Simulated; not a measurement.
PtS2: stress against strain

PtS2 (1T layered, P-3m1, 17.264 Å³/atom at rest, c along z) under an equal strain ε in the (0001) plane with the normal axis free, as in a coherent film. PBE-D3(BJ) in a plane-wave DFT program (PAW, default set), 420 eV, 15×15×10 Γ-centred mesh, Fermi-Dirac smearing 0.05 eV; ions are relaxed within the symmetry of each cell. Stress is positive for a compressed cell.

Here s stands for strain and y for stress xx.

| strain (%) | stress xx (GPa) |
|---|---|
| -1.50 | 3.66 |
| -1.00 | 2.45 |
| -0.50 | 1.23 |
| 0.00 | 0.00 |
| 0.50 | -1.23 |
| 1.00 | -2.43 |
| 1.50 | -3.62 |
| 3.00 | ? |

Fit y of the 7 rows that show it with a straight line. Means: s 0, y 0.009. About the means, the sum of products is -17.030 and the sum of squares of s is 7.0000; the slope is their ratio. Least squares gives y = 0.009 - 2.4329·s. Residuals (row less fit): 0.002, 0.008, 0.005, -0.009, -0.023, -0.006, 0.020; standard error 0.015 (degrees of freedom: 5). The slope gives the biaxial elastic modulus of this plane = 243 ± 0.6 GPa.

Predict the withheld y at s = 3.00 from the fit, and compare with the calculation.

y = 0.009 - 2.4329 × 3.0 = -7.290 GPa. The calculation gives -7.05 GPa, 0.240 GPa above the prediction (2.2 % of the range of y in the table). The row lies outside the fitted rows, so this is an extrapolation. From the scatter of the fitted rows alone, a prediction at this place has a standard error of 0.023 GPa, so the miss is 10.4 times that.

One order more doesn't follow all runs of the series either: the slope changes along it. This level leaves no gap over 0.05 eV at strain -0.50, 0.00, 0.50, 1.00, 1.50, 3.00, where the mesh may be coarse. Rows are the converged runs of the series near zero and its far end; series whose fitted rows scatter by over a few per cent of the range, as at a crossing or softening among them, aren't shown in this form. Most that stay on the fit to the last digits aren't either.
